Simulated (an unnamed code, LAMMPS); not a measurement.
**Crystalline C (diamond), 1728 atoms, one frame of classical dynamics at 600 K, cell scaled from the potential's lattice parameter to the PBE one and held**

Cell 21.43 × 21.43 × 21.43 Å, C1728, 1728 atoms. Prepared with Erhart-Albe potential (SiC_Erhart-Albe.tersoff) in LAMMPS: 30 ps at 600 K at fixed volume, last frame. 

Reference forces: the unnamed code with PBE, support functions at accuracy medium on the grid of 420 eV, root mean square 1.256 eV/Å, very roughly 18 core-hours. Code of the classical potential: LAMMPS.

| level | force error, rms (eV/Å) | slope of its forces against PBE's |
|---|---|---|
| classical potential, Erhart-Albe potential (SiC_Erhart-Albe.tersoff) | [?] | 1.47 |

Question: Complete the blanks.

Answer: 
- classical potential, Erhart-Albe potential (SiC_Erhart-Albe.tersoff), force error, rms (eV/Å): 0.633
